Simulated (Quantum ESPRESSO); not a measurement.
# A series of runs on LiNbO3 (R3c, 10 atoms in the cell)

```cif
data_Li2Nb2O6
_chemical_formula_sum 'Li2 Nb2 O6'
_space_group_name_H-M_alt 'P 1'
_space_group_IT_number 1
_cell_length_a 5.49433
_cell_length_b 5.49433
_cell_length_c 5.49433
_cell_angle_alpha 55.872
_cell_angle_beta 55.872
_cell_angle_gamma 55.872
loop_
_space_group_symop_operation_xyz
  'x, y, z'
loop_
_atom_site_label
_atom_site_type_symbol
_atom_site_fract_x
_atom_site_fract_y
_atom_site_fract_z
_atom_site_occupancy
Li1 Li 0.28060 0.28060 0.28060 1
Li2 Li 0.78060 0.78060 0.78060 1
Nb1 Nb 0.99900 0.99900 0.99900 1
Nb2 Nb 0.49900 0.49900 0.49900 1
O1 O 0.11001 0.35800 0.71949 1
O2 O 0.71949 0.11001 0.35800 1
O3 O 0.35800 0.71949 0.11001 1
O4 O 0.21949 0.85800 0.61001 1
O5 O 0.85800 0.61001 0.21949 1
O6 O 0.61001 0.21949 0.85800 1
```

Base run A: PBEsol, GBRV 1.5 ultrasoft (PBESOL) pseudopotentials run with Quantum ESPRESSO, self-consistent single point.

Its settings: ecutwfc = 40 Ry; ecutrho = 320 Ry; occupations = smearing; smearing = marzari-vanderbilt; degauss = 0.019992 Ry; potentials = {Li: li_pbesol_v1.4.uspp.F.UPF, Nb: nb_pbesol_v1.uspp.F.UPF, O: o_pbesol_v1.2.uspp.F.UPF}; K_POINTS = automatic 6 6 6 0 0 0; conv_thr = 1e-09 Ry.

The starting cell comes from a database of published, mostly measured structures (it also holds non-ambient and calculated ones), without a prior relaxation at this level.

Run A gave: pressure (GPa) -0.32; largest force (eV/Å) 0.159; gap on the mesh (eV) 3.584.

Runs:
- B: pseudopotentials: {Li: li_pbesol_v1.4.uspp.F.UPF, Nb: nb_pbesol_v1.uspp.F.UPF, O: o_pbesol_v1.2.uspp.F.UPF} → {Li: li_lda_v1.4.uspp.F.UPF, Nb: nb_lda_v1.uspp.F.UPF, O: o_lda_v1.2.uspp.F.UPF} [LDA (PZ)]
- C: pseudopotentials: {Li: li_pbesol_v1.4.uspp.F.UPF, Nb: nb_pbesol_v1.uspp.F.UPF, O: o_pbesol_v1.2.uspp.F.UPF} → {Li: li_pbe_v1.4.uspp.F.UPF, Nb: nb_pbe_v1.uspp.F.UPF, O: o_pbe_v1.2.uspp.F.UPF} [PBE]
- D: pseudopotentials: {Li: li_pbesol_v1.4.uspp.F.UPF, Nb: nb_pbesol_v1.uspp.F.UPF, O: o_pbesol_v1.2.uspp.F.UPF} → {Li: li_pbe_v1.4.uspp.F.UPF, Nb: nb_pbe_v1.uspp.F.UPF, O: o_pbe_v1.2.uspp.F.UPF}; input_dft: default → rpbe [RPBE]
- E: pseudopotentials: {Li: li_pbesol_v1.4.uspp.F.UPF, Nb: nb_pbesol_v1.uspp.F.UPF, O: o_pbesol_v1.2.uspp.F.UPF} → {Li: li_pbe_v1.4.uspp.F.UPF, Nb: nb_pbe_v1.uspp.F.UPF, O: o_pbe_v1.2.uspp.F.UPF}; input_dft: default → revpbe [revPBE]
- F: pseudopotentials: {Li: li_pbesol_v1.4.uspp.F.UPF, Nb: nb_pbesol_v1.uspp.F.UPF, O: o_pbesol_v1.2.uspp.F.UPF} → {Li: li_pbe_v1.4.uspp.F.UPF, Nb: nb_pbe_v1.uspp.F.UPF, O: o_pbe_v1.2.uspp.F.UPF}; input_dft: default → blyp [BLYP]
- G: pseudopotentials: {Li: li_pbesol_v1.4.uspp.F.UPF, Nb: nb_pbesol_v1.uspp.F.UPF, O: o_pbesol_v1.2.uspp.F.UPF} → {Li: li_pbe_v1.4.uspp.F.UPF, Nb: nb_pbe_v1.uspp.F.UPF, O: o_pbe_v1.2.uspp.F.UPF}; input_dft: default → wc [Wu-Cohen GGA]
- H: pseudopotentials: {Li: li_pbesol_v1.4.uspp.F.UPF, Nb: nb_pbesol_v1.uspp.F.UPF, O: o_pbesol_v1.2.uspp.F.UPF} → {Li: li_pbe_v1.4.uspp.F.UPF, Nb: nb_pbe_v1.uspp.F.UPF, O: o_pbe_v1.2.uspp.F.UPF}; input_dft: default → pw91 [PW91]
- I: pseudopotentials: {Li: li_pbesol_v1.4.uspp.F.UPF, Nb: nb_pbesol_v1.uspp.F.UPF, O: o_pbesol_v1.2.uspp.F.UPF} → {Li: li_pbe_v1.4.uspp.F.UPF, Nb: nb_pbe_v1.uspp.F.UPF, O: o_pbe_v1.2.uspp.F.UPF}; input_dft: default → vdw-df2 [vdW-DF2]
- J: pseudopotentials: {Li: li_pbesol_v1.4.uspp.F.UPF, Nb: nb_pbesol_v1.uspp.F.UPF, O: o_pbesol_v1.2.uspp.F.UPF} → {Li: li_pbe_v1.4.uspp.F.UPF, Nb: nb_pbe_v1.uspp.F.UPF, O: o_pbe_v1.2.uspp.F.UPF}; input_dft: default → vdw-df-cx [vdW-DF-cx]
- K: pseudopotentials: {Li: li_pbesol_v1.4.uspp.F.UPF, Nb: nb_pbesol_v1.uspp.F.UPF, O: o_pbesol_v1.2.uspp.F.UPF} → {Li: li_pbe_v1.4.uspp.F.UPF, Nb: nb_pbe_v1.uspp.F.UPF, O: o_pbe_v1.2.uspp.F.UPF}; input_dft: default → rvv10 [rVV10]

Q: What does run G change against A?

A: The pressure goes from -0.32 to 0.75 GPa, the largest force goes from 0.159 to 0.233 eV/Å and the gap on the mesh moves little (3.584 to 3.588 eV).

Q: What does run H change against A?

A: The pressure goes from -0.32 to 4.87 GPa, the largest force goes from 0.159 to 0.259 eV/Å and the gap on the mesh goes from 3.584 to 3.618 eV.

```csv
run,pressure (GPa),largest force (eV/Å),gap on the mesh (eV)
A,-0.32,0.159,3.584
B,-5.03,0.240,3.562
C,5.06,0.250,3.621
D,8.45,0.250,3.648
E,7.67,0.236,3.641
F,10.46,0.496,3.637
G,0.75,0.233,3.588
H,4.87,0.259,3.618
I,13.08,0.751,3.638
J,1.78,0.224,3.610
K,7.29,0.576,3.614
```
